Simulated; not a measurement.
The (111)A surface of zinc-blende CdTe, Cd-terminated, F on every top atom (bottom of the slab: 2 H on 4 bottom sites)

Calculation: PBE (plane waves to 420 eV, PAW).

Model: 38-atom slab, 16.2 Å thick at the start with caps and adatoms, 3x3x1 mesh, Fermi-Dirac 0.025 eV, dipole correction, 8 atoms held, the rest relaxed; held to the start's symmetry, so lower structures may exist; no spin (no spin-polarised run to compare, though such a face may carry moments), no spin-orbit, no U. The slab shows no gap over 0.04 eV on its mesh. It is one candidate, not shown to be the stable structure of the face.

The work function of the top face comes out as 9.79 eV and the energy released by relaxation is 0.79 eV. The cost is about 26 core-minutes (a rough figure).
